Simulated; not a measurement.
We consider AlN (model structure, started from the HgO type, Fm-3m, No. 225, 6 atoms in the cell), described by PBE-D3(BJ) (plane waves, PAW).

Numerical settings: plane-wave cutoff 520 eV, 12×12×4 k mesh (along the axes of the cell as run), Fermi–Dirac smearing 0.01 eV, scalar-relativistic PAW data made under PBE.

Cell (relaxed at this level):

```cif
data_Al4N4
_chemical_formula_sum 'Al4 N4'
_space_group_name_H-M_alt 'Fm-3m'
_space_group_IT_number 225
_space_group_name_Hall '-F 4 2 3'
_cell_length_a 4.03531
_cell_length_b 4.03531
_cell_length_c 4.03531
_cell_angle_alpha 90.000
_cell_angle_beta 90.000
_cell_angle_gamma 90.000
loop_
_atom_site_label
_atom_site_type_symbol
_atom_site_symmetry_multiplicity
_atom_site_Wyckoff_symbol
_atom_site_fract_x
_atom_site_fract_y
_atom_site_fract_z
_atom_site_occupancy
Al1 Al 4 b 0.50000 0.50000 0.50000 1
N1 N 4 a 0.00000 0.00000 0.00000 1
```
(The calculation used a cell of 6 atoms; values per cell refer to that cell.)

**Question.** Estimate the band gap that the calculation returns.

**Answer.** 
- band gap = 4.69 eV (on the SCF k mesh)

Note: the relaxation could raise the start's symmetry but not lower it, so the cell can be a saddle point.

Static lattice: no zero-point or thermal effects.

It cost about 120 core-seconds (a rough figure) of CPU time.

A model structure was made by putting elements into a prototype or built by hand; it is no filed structure, need not be a known phase, and can be a saddle point held by its symmetry.
